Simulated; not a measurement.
Structure of silicon, N interstitial (periodic cell): The frame is taken from a snapshot of dynamics held at 1050 K (mean kinetic temperature of the stretch 1026 K), run with the CHGNet potential and a short-range wall. The name is that of the starting crystal, which the dynamics can distort; the cell is held at a set size, which can lie a per cent or two off the relaxed lattice, and any defect was built in by hand and is neutral. The stretch lasted under a few ps.

```xyz
65
Lattice="11.1019 0.0000 0.0000 0.0000 11.1019 0.0000 0.0000 0.0000 11.1019" Properties=species:S:1:pos:R:3 pbc="T T T"
Si     0.2114    10.8803     2.9055
Si     1.5673     4.0856     1.5246
Si     0.1708     2.8832    11.0935
Si     1.4653     1.1450     4.2059
Si     2.7136    10.7671     0.1626
Si     3.8883     4.2620     3.8385
Si     2.9239     2.5359     2.7583
Si     4.2094     1.3258     1.4200
Si    11.0230    10.9274     8.4961
Si     1.3183     4.2628     6.7611
Si    11.0966     2.6411     5.5207
Si     1.5837     1.3124    10.1072
Si     2.8286    11.0320     5.7690
Si     4.3244     4.0942     9.7479
Si     2.6903     2.8627     8.5284
Si     3.9908     1.6244     6.8387
Si    11.0789     5.4034     2.5415
Si     1.3407     9.4517     1.5583
Si     0.1923     8.4115    11.0666
Si     1.2258     7.0839     3.9154
Si     2.6174     5.7476    11.0662
Si     4.0960     9.7082     4.2506
Si     2.8278     8.0073     2.5421
Si     4.2748     6.7931     1.1552
Si    10.9540     5.6255     8.1570
Si     1.0285     9.7114     6.9620
Si    10.8147     8.1429     5.4716
Si     1.2973     7.0962     9.5240
Si     2.7257     5.7784     5.1978
Si     3.9573     9.5431     9.6064
Si     2.7461     8.0921     7.9042
Si     4.3604     6.9947     6.7534
Si     5.7397    11.0307     2.6072
Si     6.9972     4.0791     1.1978
Si     5.6750     2.4985     0.1771
Si     7.0738     1.5262     4.1163
Si     8.5190    10.9254     0.5059
Si     9.8176     3.9687     4.1649
Si     8.3059     2.8084     2.9888
Si     9.7724     1.8228     1.6048
Si     5.4494     0.0365     8.2741
Si     7.0577     4.0338     6.9696
Si     5.4975     3.0662     5.4052
Si     6.7539     1.3296     9.5155
Si     8.5263     0.1139     5.5354
Si     9.7087     4.5061     9.8845
Si     8.5295     2.9049     8.6341
Si     9.8381     1.5529     7.3589
Si     5.7346     5.4855     2.3706
Si     6.9886     9.3454     1.4067
Si     5.5555     8.2049    10.8438
Si     6.6908     6.7043     4.3452
Si     8.2916     5.6851    11.1013
Si     9.6801     9.8309     4.1443
Si     8.2217     8.2014     3.2236
Si     9.4259     7.2148     1.2078
Si     5.5689     5.5131     8.2077
Si     7.0352    10.0118     6.7580
Si     5.9889     8.5046     5.5285
Si     6.8287     6.8334     9.6919
Si     8.2628     5.5858     5.5860
Si     9.7282     9.6610    10.1629
Si     8.2946     8.5531     8.2327
Si     9.3105     6.9915     7.1330
N      9.6760     0.0472     1.7467
```

These are PBE, scalar-relativistic without spin-orbit coupling (plane waves to 420 eV, PAW) values and carry that method's errors. Sampling: a 2×2×2 Γ-centred mesh; Fermi-Dirac width 0.02 eV; collinear spin, started from a total moment of 1 μB (the moments died out).

### Question
What static pressure (without the ions' kinetic part) does the frame have on this sampling and cutoff?

### Answer
-2.01 GPa

### Question
Predict the force on each atom.

### Answer

```tsv
atom	Fx	Fy	Fz
Si1	-2.36	-0.63	-1.26
Si2	0.02	0.31	-1.31
Si3	-0.93	0.39	0.93
Si4	0.45	1.62	0.34
Si5	1.03	1.02	0.20
Si6	2.59	0.56	0.61
Si7	-2.00	0.33	0.67
Si8	0.27	-2.44	-0.47
Si9	0.01	1.53	1.93
Si10	0.61	-0.09	0.38
Si11	0.71	-0.29	1.06
Si12	-1.19	-0.21	-2.37
Si13	-1.16	-0.76	-0.38
Si14	-0.76	0.66	0.41
Si15	0.14	-0.19	-0.86
Si16	0.98	0.19	0.87
Si17	-0.84	0.97	1.06
Si18	1.50	0.53	-0.15
Si19	-1.14	-1.70	0.22
Si20	-0.63	-1.41	0.40
Si21	0.53	-2.02	-0.54
Si22	1.32	-0.60	-1.07
Si23	0.95	1.43	1.49
Si24	-0.04	0.84	-0.16
Si25	0.17	0.20	0.72
Si26	1.92	-1.46	-1.46
Si27	0.27	1.23	0.67
Si28	0.54	-1.29	-0.38
Si29	-0.09	-0.38	1.37
Si30	0.75	0.04	-0.77
Si31	-1.10	2.03	1.77
Si32	0.38	-0.53	-1.08
Si33	-0.70	0.01	1.46
Si34	1.70	-0.71	0.73
Si35	-0.37	1.08	-2.22
Si36	-2.80	-2.66	1.82
Si37	-1.27	-0.34	-1.02
Si38	-0.07	2.62	0.25
Si39	0.33	2.41	-2.64
Si40	0.52	-0.51	-1.13
Si41	-1.38	-0.80	-1.31
Si42	-0.27	0.71	0.12
Si43	-0.14	-1.12	0.01
Si44	2.07	1.36	1.82
Si45	-0.18	2.15	0.69
Si46	1.98	-1.79	-1.11
Si47	-2.07	-0.18	-0.33
Si48	0.51	-1.43	-2.15
Si49	-2.01	0.37	2.45
Si50	-0.51	0.41	0.30
Si51	-1.00	1.48	1.55
Si52	0.84	-0.12	-1.64
Si53	-1.33	-0.11	0.33
Si54	0.34	-1.53	0.68
Si55	0.01	0.04	-2.14
Si56	1.85	-0.12	1.93
Si57	0.05	-0.80	0.25
Si58	0.28	0.09	2.06
Si59	-3.59	-0.78	-0.60
Si60	1.23	0.13	-2.11
Si61	0.65	-1.69	0.11
Si62	-0.94	0.70	-3.42
Si63	-1.14	1.10	2.79
Si64	2.20	-1.16	-2.11
N65	2.34	1.33	1.73
```
(forces in eV/Å)
